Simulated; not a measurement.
# NaNbO3, pressure series

Consider NaNbO3 in the cubic perovskite structure (space group Pm-3m, No. 221; a = 3.9483 Å; a model cell).

Cell and atoms are relaxed at each pressure.

Level of theory: r2SCAN/PAW, no spin-orbit coupling.

```json
[
 {"pressure (GPa)": "-2", "volume per atom (Å³/atom)": "12.438"},
 {"pressure (GPa)": "-1", "volume per atom (Å³/atom)": "12.373"},
 {"pressure (GPa)": "0", "volume per atom (Å³/atom)": "12.311"},
 {"pressure (GPa)": "1.8", "volume per atom (Å³/atom)": "12.202"},
 {"pressure (GPa)": "9", "volume per atom (Å³/atom)": "11.812"},
 {"pressure (GPa)": "18", "volume per atom (Å³/atom)": "11.402"},
 {"pressure (GPa)": "30", "volume per atom (Å³/atom)": "10.951"},
 {"pressure (GPa)": "45", "volume per atom (Å³/atom)": "?"},
 {"pressure (GPa)": "60", "volume per atom (Å³/atom)": "10.106"}
]
```

Problem. Fit the third-order Birch–Murnaghan form P(V) = (3B₀/2)[(V₀/V)^(7/3) − (V₀/V)^(5/3)]·[1 + (3/4)(B₀′ − 4)((V₀/V)^(2/3) − 1)] (squares taken in P) to the rows shown and predict the withheld row.

Solution. Least squares on the printed values gives V₀ = 12.311 Å³/atom, B₀ = 200 GPa, B₀′ = 4.2; this predicts 10.488 Å³/atom, and the run gives 10.489 Å³/atom, in agreement.

Load acts through the strain it causes; cell and atoms are relaxed under it. Stability against distortions was not tested. No other phases were tried under pressure. Many cubic perovskites are stable only at high temperature; tilts and polar distortions were not tested.
